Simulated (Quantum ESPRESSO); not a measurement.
Input and output of a self-consistent single point for a (001) slab of Sc (cut from a parent of space group no. 194; 4 atoms in the cell) (Quantum ESPRESSO).

Computed with PBE, SSSP 1.1.2 efficiency (PBE) pseudopotentials (plane waves; Quantum ESPRESSO).

The change in words: vacuum of 3 angstrom (first run: 14 Å). Reference geometry:
```yaml
crystal:
  lattice:
    - [3.27279, 0.00000, 0.00000]
    - [-1.63639, 2.83432, 0.00000]
    - [0.00000, 0.00000, 21.99890]
  atoms:
    - { symbol: Sc, position: [0.33333, 0.66667, 0.31820] }
    - { symbol: Sc, position: [0.66667, 0.33333, 0.43940] }
    - { symbol: Sc, position: [0.33333, 0.66667, 0.56060] }
    - { symbol: Sc, position: [0.66667, 0.33333, 0.68180] }
```

Reference input (self-consistent single point, DFT, PBE, plane waves, SSSP 1.1.2 efficiency (PBE) pseudopotentials): ecutwfc = 60 Ry; occupations = smearing; smearing = fd; degauss = 0.0073499 Ry; mixing_mode = local-TF; potentials = {Sc: Sc_ONCV_PBE-1.0.oncvpsp.upf}; K_POINTS = automatic 12 12 1 0 0 0; conv_thr = 1e-11 Ry; mixing_beta = 0.3. This run's input differs from it in these lines:

```diff
@@ -25,6 +25,6 @@
 ATOMIC_POSITIONS {angstrom}
-Sc    0.0000000000    1.8895454717    7.0000059822
-Sc    1.6363943801    0.9447727359    9.6662946611
-Sc    0.0000000000    1.8895454717   12.3326053389
-Sc    1.6363943801    0.9447727359   14.9988940178
+Sc    0.0000000000    1.8895454717    1.4999953488
+Sc    1.6363943801    0.9447727359    4.1662907833
+Sc    0.0000000000    1.8895454717    6.8325972167
+Sc    1.6363943801    0.9447727359    9.4988926512
 K_POINTS {automatic}
@@ -34,3 +34,3 @@
   -1.6363943801     2.8343182076     0.0000000000
-   0.0000000000     0.0000000000    21.9989000000
+   0.0000000000     0.0000000000    10.9988880000
```

Log, with long lists cut:

```
     Self-consistent Calculation

     iteration #  1     ecut=    60.00 Ry     beta= 0.30

     Threshold (ethr) on eigenvalues was too large:
     Diagonalizing with lowered threshold

     total energy              =    -367.45846724 Ry
     estimated scf accuracy    <       0.40919431 Ry

     iteration #  2     ecut=    60.00 Ry     beta= 0.30

     total energy              =    -367.45528910 Ry
     estimated scf accuracy    <       0.07740223 Ry

     iteration #  3     ecut=    60.00 Ry     beta= 0.30

     total energy              =    -367.45341170 Ry
     estimated scf accuracy    <       0.01956861 Ry

   [... 18 blocks of this kind left out ...]

     iteration # 22     ecut=    60.00 Ry     beta= 0.30

     total energy              =    -367.45797632 Ry
     estimated scf accuracy    <          1.6E-10 Ry

     iteration # 23     ecut=    60.00 Ry     beta= 0.30
     End of self-consistent calculation

     the Fermi energy is     9.1126 ev

!    total energy              =    -367.45797632 Ry
     estimated scf accuracy    <          5.4E-12 Ry
     smearing contrib. (-TS)   =      -0.01884638 Ry
     internal energy E=F+TS    =    -367.43912994 Ry

     convergence has been achieved in  23 iterations

     Forces acting on atoms (cartesian axes, Ry/au):

     atom    1 type  1   force =     0.00000000    0.00000000   -0.01331899
     atom    2 type  1   force =     0.00000000    0.00000000   -0.00220552
     atom    3 type  1   force =    -0.00000000   -0.00000000    0.00220552
     atom    4 type  1   force =     0.00000000   -0.00000000    0.01331899

     Total force =     0.019092     Total SCF correction =     0.000011

          total   stress  (Ry/bohr**3)                   (kbar)     P=       -9.23
   0.00002715  -0.00000000   0.00000000            3.99       -0.00        0.00
  -0.00000000   0.00002715   0.00000000           -0.00        3.99        0.00
   0.00000000   0.00000000  -0.00024251            0.00        0.00      -35.67

   JOB DONE.
```

The run converged in 23 iterations. Against the reference run the free energy falls by 337 meV/atom and the largest force goes from 0.246 to 0.342 eV/Å. A gap of 3 Å is only a little wider than the spacing between the layers, so the slab bonds to its periodic images and is no longer an isolated slab. The energy drop is not a better surface energy, and the single k-point along the normal is too coarse for such a nearly bulk-like cell. The full log also holds: “c_bands:  2 eigenvalues not converged”.

The starting cell comes from a database of computed structures (which also holds hypothetical and non-ambient phases and stackings), without a prior relaxation at this level. The slab is cut from that crystal, and its faces are unrelaxed. Its lattice was rescaled in the plane by a random factor within 2.5 % of one.

Cost on one core of a shared machine: roughly 50 s.
